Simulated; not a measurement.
TlCl, response to strain

Take TlCl in the CsCl type structure (space group Pm-3m, No. 221; a = 3.9001 Å) as the base. Axes: x, y, z lie along the cube axes.

Strains are applied to the cell and any free atomic positions relax; under biaxial strain the out-of-plane vector relaxes too.

Calculations: plane-wave PAW DFT at the PBE level (unnamed code 420 eV), no SOC.

Candidates:
(a) biaxial strain −0.83 %, plane normal [111], relaxed out of plane
(b) biaxial strain −2.08 %, plane normal [111], relaxed out of plane
(c) biaxial strain +1.67 %, plane normal [111], relaxed out of plane
(d) biaxial strain −0.42 %, plane normal [111], relaxed out of plane

Task: Order them by out-of-plane strain, highest first.

Result: (b) biaxial strain −2.08 %, plane normal [111], relaxed out of plane (+3.42 %), (a) biaxial strain −0.83 %, plane normal [111], relaxed out of plane (+1.11 %), (d) biaxial strain −0.42 %, plane normal [111], relaxed out of plane (+0.54 %), (c) biaxial strain +1.67 %, plane normal [111], relaxed out of plane (-1.83 %)

Stability against distortions was not tested.
